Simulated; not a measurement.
Worked example: self-consistent single point of a (101) slab of GaP (cut from a parent of space group no. 216; 16 atoms in the cell) in the unnamed code.

Method: PBE, PAW files (plane waves; the unnamed code).

```
CELL_PARAMETERS angstrom
      5.41073     0.00000     0.00000
      0.00000     7.65193     0.00000
      0.00000     0.00000    19.78230
ATOMIC_POSITIONS crystal
  Ga 0.00000 0.62500 0.45128
  Ga 0.50000 0.37500 0.35385
  Ga 0.00000 0.12500 0.45128
  Ga 0.50000 0.87500 0.35385
  Ga 0.00000 0.12500 0.64615
  Ga 0.50000 0.87500 0.54872
  Ga 0.00000 0.62500 0.64615
  Ga 0.50000 0.37500 0.54872
  P  0.25000 0.37500 0.45128
  P  0.75000 0.12500 0.35385
  P  0.25000 0.87500 0.45128
  P  0.75000 0.62500 0.35385
  P  0.25000 0.87500 0.64615
  P  0.75000 0.62500 0.54872
  P  0.25000 0.37500 0.64615
  P  0.75000 0.12500 0.54872
```

Reference input (self-consistent single point, DFT, PBE, plane waves, PAW files): basis.ecutwfc = 420 eV; kpoints.mp_grid.grid = 3 3 1; hamiltonian.xc = pbe; hamiltonian.pseudopotentials = {kind: paw} (the program's default PAW files); scf.occupations.method = gaussian; scf.occupations.width = 0.1 eV. This run's input differs from it in these lines:

Unnamed-code input:
```diff
@@ -24,2 +24,3 @@
   ecutwfc: 420.0
+  ecutrho_ratio: 2
 kpoints:
```

Output (repeated stretches shortened):

```
SCF iter   1: F=—  HF=-36313.833136 eV  |F-HF|=—  |Δ(HF+E_count)|=         —  Δρ=3.20e-2  dr2=1.43e1  ethr=3.10e-3  ⟨swp⟩=10.0  Hψ=1829  notcnv=0
all-band conjugate gradients solve this SCF's bands
preconditioner: auto → Resta (q_TF=auto, 2.042 Å⁻¹)
SCF iter   2: F=—  HF=-36309.971016 eV  |F-HF|=—  |Δ(HF+E_count)|=    3.86e0  Δρ=1.45e-2  dr2=1.23e0  ethr=3.10e-3  ⟨swp⟩=3.8  Hψ=730  notcnv=0  defer=47
   [... lines left out ...]
SCF iter   7: F=—  HF=-36310.107185 eV  |F-HF|=—  |Δ(HF+E_count)|=   1.08e-3  Δρ=1.01e-4  dr2=7.72e-5  ethr=3.60e-7  ⟨swp⟩=2.0  Hψ=602  notcnv=0  defer=37
SCF iter   8: F=—  HF=-36310.107285 eV  |F-HF|=—  |Δ(HF+E_count)|=   1.00e-4  Δρ=2.23e-5  dr2=4.72e-6  ethr=5.36e-8  ⟨swp⟩=2.0  Hψ=617  notcnv=0  defer=37
SCF iter   9: F=—  HF=-36310.107295 eV  |F-HF|=—  |Δ(HF+E_count)|=   1.06e-5  Δρ=5.48e-6  dr2=2.40e-7  ethr=3.28e-9  ⟨swp⟩=2.0  Hψ=603  notcnv=0  defer=37
SCF iter  10: F=-36310.107295 eV  HF=-36310.107295 eV  |F-HF|=4.49e-8  |Δ(HF+E_count)|=   8.11e-8  Δρ=2.76e-6  dr2=7.54e-8  ethr=6.94e-11  ⟨swp⟩=16.8  Hψ=2210  notcnv=0
SCF 1 converged in 10 iterations: F = -36310.107295 eV  dr2 = 7.54e-8
Free energy (F): -36310.107295 eV
Internal energy: -36310.107295 eV  (E = F + TS)
E sigma→0 (E₀):  -36310.107295 eV
Entropy (-TS):   -0.000000 eV (-0.000 meV/atom)
Fermi energy:    0.180680 eV
--- Forces (eV/Å), atoms counted from 1 ---
  atom   1  Ga    -0.14477469     0.00000000    -0.03677555
  atom   2  Ga     0.92500681     0.00000000     1.21595372
  atom   3  Ga    -0.14477469    -0.00000000    -0.03677555
  atom   4  Ga     0.92500681     0.00000000     1.21595372
  atom   5  Ga     0.92500681     0.00000000    -1.21595372
  atom   6  Ga    -0.14477469     0.00000000     0.03677555
  atom   7  Ga     0.92500681     0.00000000    -1.21595372
  atom   8  Ga    -0.14477469     0.00000000     0.03677555
   [... lines left out ...]
        0.000000       0.000000       1.003560
  P = ⅓ Tr σ = 0.8169 GPa (8.169 kbar)
  The stress holds the Pulay correction, which leaves out the density cutoff's part. Without it, at fixed plane waves, as pw.x and ABINIT print it …
settings of this run that can trade accuracy for cost: basis.ecutrho_ratio < 4. Do not mix this run's numbers with those of runs without the same settings …
```

The run converged in 10 iterations. Against the reference run the free energy drops by 7.1 meV/atom, the largest force hardly changes (1.527 to 1.528 eV/Å) and the gap on the mesh stays at 0.755 eV. The full log also holds: “WARN basis.ecutrho_ratio = 2 (ecutrho = 840 eV) is below the records' recommended cutoff”.

The starting cell comes from a database of computed structures (which also holds hypothetical and non-ambient phases and stackings), without a prior relaxation at this level. The slab is cut from that crystal, and its faces are unrelaxed. Its lattice was rescaled in the plane by a random factor within 2.5 % of one. Spin polarisation is off, though cut faces can carry moments; a gap of a slab can lie between surface states. Forces in this geometry exceed 1 eV/Å. The cutoff lies below the one recommended for these files.
